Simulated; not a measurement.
```xyz
96
Lattice="6.2604 0.0000 0.0000 -3.1302 5.4217 0.0000 0.0000 0.0000 30.3537" Properties=species:S:1:pos:R:3 pbc="T T T"
Al     0.0064     1.8100    -0.0202
Al    -1.5651     4.5186    -0.0296
Al     3.1238     1.8100    -0.0202
Al     1.5651     4.5108    -0.0267
N      0.0037     1.8085     1.8902
N     -1.5651     4.5187     1.8842
N      3.1265     1.8085     1.8902
N      1.5651     4.5144     1.8862
Al     1.5651     0.9028     2.4908
Al    -0.0001     3.6149     2.4881
Al     4.6953     0.9029     2.4812
Al     3.1303     3.6149     2.4881
N      1.5651     0.9027     4.4009
N     -0.0005     3.6149     4.3990
N      4.6953     0.9033     4.3950
N      3.1307     3.6149     4.3990
Al    -0.0009     1.8070     4.9972
Al    -1.5651     4.5176     4.9999
Al     3.1311     1.8070     4.9972
Al     1.5651     4.5186     4.9973
N     -0.0006     1.8073     6.9088
N     -1.5651     4.5175     6.9107
N      3.1308     1.8073     6.9088
N      1.5651     4.5182     6.9089
Al     1.5651     0.9040     7.5072
Al     0.0005     3.6143     7.5092
Al     4.6953     0.9033     7.5094
Al     3.1297     3.6143     7.5092
N      1.5651     0.9041     9.4175
N      0.0008     3.6144     9.4211
N      4.6953     0.9032     9.4211
N      3.1294     3.6144     9.4211
Al     0.0009     1.8065    10.0192
Al    -1.5651     4.5193    10.0172
Al     3.1293     1.8065    10.0192
Al     1.5651     4.5183    10.0231
N      0.0015     1.8059    11.9302
N     -1.5651     4.5203    11.9265
N      3.1287     1.8059    11.9302
N      1.5651     4.5185    11.9375
Al     1.5651     0.9024    12.5346
Al    -0.0038     3.6135    12.5274
Al     4.6953     0.9067    12.5315
Al     3.1340     3.6135    12.5274
N      1.5651     0.9015    14.4528
N     -0.0364     3.5958    14.4359
N      4.6953     0.9431    14.4438
N      3.1666     3.5958    14.4359
Al     0.0045     1.8080    15.0567
Al    -1.5651     4.5201    15.0639
Al     3.1257     1.8080    15.0567
Ga     1.5651     4.5151    15.0699
N      0.0365     1.8272    16.9704
N     -1.5651     4.5202    16.9878
N      3.0937     1.8272    16.9704
N      1.5651     4.4799    17.0410
Al     1.5651     0.9023    17.6024
Al    -0.0114     3.6103    17.6077
Ga     4.6953     0.9154    17.6198
Al     3.1416     3.6103    17.6077
N      1.5651     0.9014    19.5301
N     -0.0398     3.5923    19.5205
N      4.6953     0.9445    19.5908
N      3.1700     3.5923    19.5205
Al     0.0121     1.8104    20.1573
Al    -1.5651     4.5204    20.1520
Al     3.1181     1.8104    20.1573
Ga     1.5651     4.5059    20.1624
N      0.0408     1.8285    22.0694
N     -1.5651     4.5212    22.0790
N      3.0894     1.8285    22.0694
N      1.5651     4.4769    22.1356
Al     1.5651     0.9011    22.7034
Al    -0.0119     3.6112    22.7040
Ga     4.6953     0.9151    22.7091
Al     3.1421     3.6112    22.7040
N      1.5651     0.9003    24.6309
N     -0.0411     3.5930    24.6160
N      4.6953     0.9449    24.6823
N      3.1713     3.5930    24.6160
Al     0.0105     1.8112    25.2528
Al    -1.5651     4.5190    25.2524
Al     3.1197     1.8112    25.2528
Ga     1.5651     4.5064    25.2537
N      0.0387     1.8300    27.1656
N     -1.5651     4.5188    27.1810
N      3.0915     1.8300    27.1656
N      1.5651     4.4763    27.2239
Al     1.5651     0.9028    27.7943
Al    -0.0075     3.6122    27.8037
Ga     4.6953     0.9120    27.8041
Al     3.1377     3.6122    27.8037
N      1.5651     0.9033    29.7136
N     -0.0033     3.6126    29.7195
N      4.6953     0.9063    29.7777
N      3.1335     3.6126    29.7195
```

Values marked by level come from PBE (plane waves to 420 eV, PAW); HSE06 (plane waves to 420 eV, PAW). Geometries and values that name no level are of the first. Spin–orbit coupling is left out; PBE gaps are too small against experiment. Its k-point mesh 5×5×1, Fermi–Dirac width 0.01 eV. HSE06 ran on meshes of its own (9×9×4, 3×3×3); its edges and gaps are taken over the mesh and over extra points off it, mostly where PBE has its edges.

Task: This cell holds two materials in layers. Name them, and give its gap and band alignment.

Result: A (0001) superlattice of 6 layers of AlN and 6 of Al0.75Ga0.25N (both in the wurtzite type), in-plane lattice that of AlN; the cell holds Al42N48Ga6 (the alloy is one fixed pattern in a 16-atom cell, repeated, and so ordered). Offsets are the edge of Al0.75Ga0.25N less that of AlN.
```
Quantity                                                                             Value
--------------------------------------------------------------------------  --------------
PBE gap of the superlattice over the mesh and listed points off it                 3.63 eV
slope of the mean potential energy in AlN                                   +1.8 MV/cm × e
slope of the mean potential energy in Al0.75Ga0.25N                         -1.6 MV/cm × e
valence offset, Al0.75Ga0.25N less AlN (PBE)                                      +0.02 eV
conduction offset, Al0.75Ga0.25N less AlN (PBE)                                   -0.54 eV
valence offset, Al0.75Ga0.25N less AlN (HSE06 edges on the PBE line-up)           +0.04 eV
conduction offset, Al0.75Ga0.25N less AlN (HSE06 edges on the PBE line-up)        -0.53 eV
```
